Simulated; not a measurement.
# Several settings converged on Zn (P-3m1, 2 atoms in the cell)

```
Zn
1.0
    1.33665    -2.31515     0.00000
    1.33665     2.31515     0.00000
    0.00000     0.00000     4.97475
Zn
2
Direct
  0.33333   0.66667   0.26005
  0.66667   0.33333   0.75000
```

Base method: PBE (plane waves, PAW).

Base settings: basis.ecutwfc = 420 eV; kpoints.mp_grid.grid = 14 14 7; hamiltonian.xc = pbe; hamiltonian.pseudopotentials = {kind: paw} (the program's default PAW files); scf.occupations.method = gaussian; scf.occupations.width = 0.1 eV.

The count of work is k-points × plane waves × bands × iterations; it is no time. 

**The width of Fermi-Dirac smearing**

In this ladder: kpoints.mp_grid.grid = 23 23 12; scf.occupations.method = fermi_dirac.

Narrow widths need finer meshes than wide ones, so the last steps can hold mesh noise.

Only quantities that move along the ladder and can be compared are tabulated; pressure and forces are left out, as mesh noise rules them at narrow widths.

```tsv
scf.occupations.width	free energy less the last step's (meV/atom)	energy extrapolated to zero width less the last step's (meV/atom)
1 eV	-470.76	41.31
0.5 eV	-106.54	6.54
0.3 eV	-35.65	1.65
0.2 eV	-14.83	0.45
0.1 eV	-2.89	0.03
0.05 eV	0.00	0.00
```

Widest scf.occupations.width that holds the energy extrapolated to zero width within 1 meV/atom of the last step, with all finer ones: 0.2 eV; the step before is off by 1.6 meV/atom.

Widest scf.occupations.width that holds the free energy within 5 meV/atom: not settled: the last two steps still differ by 2.9 meV/atom, over half the tolerance, so the ladder does not show it.

The extrapolation to zero width removes most of the smearing's effect on the energy.

**The width of Methfessel-Paxton smearing**

In this ladder: kpoints.mp_grid.grid = 23 23 12; scf.occupations.method = methfessel_paxton.

Narrow widths need finer meshes than wide ones, so the last steps can hold mesh noise.

Only quantities that move along the ladder and can be compared are tabulated; pressure and forces are left out, as mesh noise rules them at narrow widths.

```csv
scf.occupations.width,free energy less the last step's (meV/atom)
1 eV,3.39
0.5 eV,0.30
0.3 eV,0.01
0.2 eV,-0.08
0.1 eV,-0.04
0.05 eV,0.00
```

Widest scf.occupations.width that holds the free energy within 0.5 meV/atom of the last step, with all finer ones: 0.5 eV; the step before is off by 3.4 meV/atom.

**The mesh under tetrahedron occupations**

In this ladder: scf.occupations.method = tetrahedron; scf.occupations.width = default.

Only quantities that move along the ladder and can be compared are tabulated.

```csv
kpoints.mp_grid.grid,free energy less the last step's (meV/atom),pressure (GPa),largest difference of a force vector from the last step's (eV/Å),count of work / last
6 6 3,21.32,0.11,0.004,0.012
7 7 4,-16.45,-0.85,0.013,0.020
9 9 4,7.40,-0.69,0.009,0.027
11 11 5,-0.01,-0.89,0.005,0.042
14 14 7,0.37,-1.05,0.001,0.089
17 17 8,0.27,-1.06,0.000,0.17
21 21 10,-0.29,-1.11,0.003,0.27
26 26 13,-0.11,-1.10,0.001,0.51
33 33 16,0.00,-1.12,0.000,1.0
```

Coarsest kpoints.mp_grid.grid that holds the pressure within 1 GPa of the last step, with all finer ones: 7 7 4, at 0.020 of the last step's count of work; the step before is off by 1.2 GPa.

Coarsest kpoints.mp_grid.grid that holds the forces within 0.005 eV/Å of the last step, with all finer ones: 11 11 5, at 0.042 of the last step's count of work; the step before is off by 0.009 eV/Å.

Coarsest kpoints.mp_grid.grid that holds the free energy within 5 meV/atom of the last step, with all finer ones: 11 11 5, at 0.042 of the last step's count of work; the step before is off by 7.4 meV/atom.

On the base run: the starting cell has typed, rounded lattice constants, without a prior relaxation at this level. Its lattice was rescaled by up to half a per cent. One atom was moved a little off its site on purpose. The program's pressure includes its estimate of the finite-basis (Pulay) stress.

Left out of this page: 4 runs of the series outside the window shown, repeating another row's setting, or not comparable.

Keys are those of the program.
